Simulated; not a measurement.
A self-consistent single point of InO (P6_3mc, 4 atoms in the cell) with the unnamed code.

Method of the run: LDA (PW92) with spin-orbit coupling, PAW files made with PBE (plane waves; the unnamed code).

```yaml
crystal:
  lattice:
    - [3.68983, 0.00000, 0.00000]
    - [-1.84492, 3.19549, 0.00000]
    - [0.00000, 0.00000, 6.08607]
  atoms:
    - { symbol: In, position: [0.33333, 0.66667, 0.00075] }
    - { symbol: In, position: [0.66667, 0.33333, 0.50075] }
    - { symbol: O, position: [0.33333, 0.66667, 0.37426] }
    - { symbol: O, position: [0.66667, 0.33333, 0.87426] }
```

Reference input (self-consistent single point, DFT, LDA (PW92), plane waves, PAW files made with PBE): kpoints.mp_grid.grid = 10 10 6; hamiltonian.xc = lda; hamiltonian.pseudopotentials = {kind: paw} (the program's default PAW files); scf.occupations.method = fermi_dirac; scf.occupations.width = 0.1 eV. This run's input differs from it in these lines:

Unnamed-code input:
```diff
@@ -15,3 +15,6 @@
   xc: lda
-  pseudopotentials: { paw: { folder: ./paw }, kind: paw }
+  pseudopotentials: { paw: { folder: ./paw }, kind: paw_fr }
+magnetization:
+  noncollinear: true
+  spin_orbit: true
 scf:
```

Output (repeated stretches shortened):

```
SCF iter   1: F=—  HF=-12028.020864 eV  |F-HF|=—  |Δ(HF+E_count)|=         —  Δρ=5.72e-2  dr2=1.62e0  dr2_m=0.00e0 (ungated)  ethr=3.10e-3  |M|=0.00e0 ∫|m|=0.00e0 μB  |m|>n=0.0e0 m-floor=0.0e0 τ_xc=0.0e0  β_m=0.30  ⟨swp⟩=6.8  Hψ=12925  notcnv=0  defer=8
all-band conjugate gradients solve this SCF's bands
preconditioner: auto → Kerker (q_TF=auto, 2.454 Å⁻¹)
spin=Noncollinear: Kerker preconditioning applied to the charge; magnetization (m_x, m_y, m_z) channels mix plain (no charge-response kernel on spin).
   [... lines left out ...]
SCF iter   8: F=—  HF=-12027.559736 eV  |F-HF|=—  |Δ(HF+E_count)|=   2.67e-7  Δρ=1.87e-5  dr2=3.45e-7  dr2_m=0.00e0 (ungated)  ethr=1.23e-8  |M|=0.00e0 ∫|m|=0.00e0 μB  |m|>n=0.0e0 m-floor=0.0e0 τ_xc=0.0e0  β_m=0.99  ⟨swp⟩=3.0  Hψ=4782  notcnv=0  defer=29
SCF iter   9: F=-12027.559736 eV  HF=-12027.559736 eV  |F-HF|=4.39e-9  |Δ(HF+E_count)|=   4.65e-8  Δρ=5.07e-6  dr2=2.26e-8  dr2_m=0.00e0 (ungated)  ethr=2.63e-10  |M|=0.00e0 ∫|m|=0.00e0 μB  |m|>n=0.0e0 m-floor=0.0e0 τ_xc=0.0e0  ⟨swp⟩=7.0  Hψ=9634  notcnv=0
SCF 1 converged in 9 iterations: F = -12027.559736 eV  dr2 = 2.26e-8
Magnetization: |M| = 0.0000 μB,  M = (+0.0000, +0.0000, +0.0000) μB
Absolute magnetization: 0.0000 μB (∫|m|)
  site 0: m = (+0.0000, +0.0000, +0.0000) μB, |m| = 0.0000 μB  (R = 0.93 Å)
  site 1: m = (+0.0000, +0.0000, +0.0000) μB, |m| = 0.0000 μB  (R = 0.93 Å)
  site 2: m = (+0.0000, +0.0000, +0.0000) μB, |m| = 0.0000 μB  (R = 0.93 Å)
  site 3: m = (+0.0000, +0.0000, +0.0000) μB, |m| = 0.0000 μB  (R = 0.93 Å)
Free energy (F): -12027.559736 eV
Internal energy: -12027.509977 eV  (E = F + TS)
E sigma→0 (E₀):  -12027.534856 eV
Entropy (-TS):   -0.049759 eV (-12.440 meV/atom)
Fermi energy:    8.819169 eV
--- Forces (eV/Å), atoms counted from 1 ---
  atom   1  In    -0.00000000    -0.00000000    -0.03024265
  atom   2  In    -0.00000000     0.00000000    -0.03024265
   [... lines left out ...]
  atom   4  O      0.00000000     0.00000000     0.03024349
--- Stress (GPa, compression-positive) ---
       -6.921425       0.000000       0.000000
        0.000000      -6.921425      -0.000000
        0.000000      -0.000000      -6.761069
  P = ⅓ Tr σ = -6.8680 GPa (-68.680 kbar)
  The stress holds the Pulay correction. Without it, at fixed plane waves, as pw.x and ABINIT print it: P = -7.1930 GPa
```

The run converged in 9 iterations. Against the reference run the pressure hardly changes (-6.80 to -6.87 GPa) and the largest force stays at 0.030 eV/Å.

The starting cell comes from a database of computed structures (which also holds hypothetical and non-ambient phases and stackings), without a prior relaxation at this level. With a pressure of about -7 GPa the cell is away from its equilibrium volume at this level. The unnamed code's pressure includes its estimate of the finite-basis (Pulay) stress. The run gives no clean gap (levels at the Fermi energy touch, overlap or are partly filled at this smearing), which alone does not show that the compound is a metal.
